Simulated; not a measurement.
Start of a relaxation of rock salt PbSe, (001) cell, strained to PbTe +2.0% (held in plane at the lattice of PbTe strained by +2 %):

```
CELL_PARAMETERS angstrom
      4.73819     0.00000     0.00000
      0.00000     4.73819     0.00000
      0.00000     0.00000     5.88095
ATOMIC_POSITIONS crystal
  Pb 0.00000 0.00000 0.00000
  Se 0.50000 0.50000 0.00000
  Pb 0.50000 0.50000 0.50000
  Se 0.00000 0.00000 0.50000
```

Calculation: PBE (plane waves to 420 eV, PAW). Scalar-relativistic, without spin–orbit coupling. Its k-point mesh 7×7×5, Fermi–Dirac width 0.01 eV.

Held fixed: cell quantities a, b, angles; free forces relaxed under 0.01 eV/Å.

Q: What does it relax into, and how much energy is released?

A: The energy falls by 0.079 eV, and the end has space group I4/mmm, which the start had and the run cannot lower.

```
CELL_PARAMETERS angstrom
      4.73819     0.00000     0.00000
      0.00000     4.73819     0.00000
      0.00000     0.00000     6.10545
ATOMIC_POSITIONS crystal
  Pb 0.00000 0.00000 0.00000
  Se 0.50000 0.50000 0.00000
  Pb 0.50000 0.50000 0.50000
  Se 0.00000 0.00000 0.50000
```
